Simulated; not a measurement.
**A constructed model of the (111) surface of fcc Al, a layer of Os in place of the second plane (bottom of the slab: a bare face, its two planes held)**

The numbers are results of PBE (plane waves to 420 eV, PAW), not measurements.

Slab: 6 atoms, 11.9 Å thick at the start with caps and adatoms (thin: gaps and levels are the slab's own); k 15x15x1, smearing 0.1 eV, dipole-corrected; 2 atoms held, the rest relaxed; held to the start's symmetry, so lower structures may exist; no spin, no spin-orbit, no U. In PBE it lies 0.13 eV a 1x1 cell over the lowest computed structure of the same composition (a layer of Os in place of the third plane).

| Item | Value |
|---|---|
| work function of the top face | 4.23 eV |
| energy released by relaxation (from a guessed start with the planes on both sides of Os set wider apart than in Al, so not from ideal Al sites) | 0.92 eV |
| cost | around 70 core-seconds (rough) |
